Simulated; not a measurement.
Consider GaP in the zinc blende structure (space group F-43m, No. 216; a = 5.506 Å). Axes: x, y, z lie along the cube axes.

Structures relaxed with PBE, no spin-orbit coupling.

Base:

Simulated powder pattern, Cu Kα1, λ = 1.54056 Å (kinematic, ideal powder, no thermal factors, no anomalous dispersion; the 14 strongest lines at most, above 2 %, up to 2θ = 90°):

```csv
2θ (°),I/Imax (%),hkl
28.05,100,(111)
32.50,14,(200)
46.62,61,(220)
55.29,43,(311)
57.98,3.8,(222)
68.05,9.5,(400)
75.15,17,(331)
77.46,4.4,(420)
86.53,20,(422)
```

After one change:

Simulated powder pattern, Cu Kα1, λ = 1.54056 Å (kinematic, ideal powder, no thermal factors, no anomalous dispersion; the 14 strongest lines at most, above 2 %, up to 2θ = 90°):

| 2θ (°) | I/Imax (%) |
|---|---|
| 28.36 | 100 |
| 31.80 | 5.2 |
| 33.37 | 9.3 |
| 46.77 | 42 |
| 47.92 | 19 |
| 54.57 | 15 |
| 56.62 | 27 |
| 58.66 | 3.8 |
| 66.45 | 3.5 |
| 70.10 | 5.9 |
| 75.52 | 11 |
| 77.27 | 5.2 |
| 86.00 | 6.8 |
| 88.55 | 13 |

**Question.** What was done to the base?
(A) strain tensor (xx, yy, zz, yz, xz, xy) = (−1.45, −2.11, +0.77, −0.43, −0.86, −0.50) %
(B) isotropic strain −0.93 %
(C) isotropic strain +1.35 %
(D) biaxial strain −2.56 %, plane normal [001], relaxed out of plane

**Answer.** D, biaxial strain −2.56 %, plane normal [001], relaxed out of plane. Its volume per atom is 20.23 Å³ against 20.87 Å³, and its space group is I-4m2 (No. 119).

Whether these cells are dynamically stable was not tested.
